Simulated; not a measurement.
## BaTiO3 under a change: strain tensor (xx, yy, zz, yz, xz, xy) = (+0.55, +1.51, −1.62, +1.01, −0.61, −0.41) %

Start from BaTiO$_{3}$ (space group P4mm, No. 99; a = 3.985 Å, c = 4.204 Å). Axes: x, y, z lie along a, b, c of the conventional cell.

The change: the symmetric strain tensor [0.0055 -0.0041 -0.0061; -0.0041 0.0151 0.0101; -0.0061 0.0101 -0.0162], atoms relaxed at fixed cell.

Method: PBE, spin-orbit coupling left out, earlier PAW set. k-mesh 8×8×8 (Γ-centred); smearing 0.05 eV (Fermi–Dirac).

The volume per atom goes up by 0.053 Å³ to 13.41 Å³ and the space group becomes P1 (No. 1) (base: P4mm (No. 99)). The shortest interatomic distance grows by 0.0261 Å to 1.838 Å and the energy drops by 1.3 meV/atom. The pressure (mean of the normal stresses, compression positive) goes from zero to 0.24 GPa and the band gap grows by 0.60 eV to 2.45 eV. The gap character is indirect, R → Γ and the smallest direct gap rises by 0.62 eV, from 2.39 eV to 3.01 eV. The largest internal atomic displacement amounts to 0.116 Å and the stress (xx, yy, zz, yz, xz, xy; compression positive) amounts to (0.41, 0.40, -0.08, -1.25, 0.67, 0.46) GPa.

No phonon test of stability was made. All final runs are without spin polarisation. Under strain tensor (xx, yy, zz, yz, xz, xy) = (+0.55, +1.51, −1.62, +1.01, −0.61, −0.41) % the cell ends below the base's energy or with stress of the wrong sign: the atoms slid into a distortion or the cell is elastically unstable, so the base is not a stable minimum at this level. k-point labels follow each cell's own Brillouin zone.
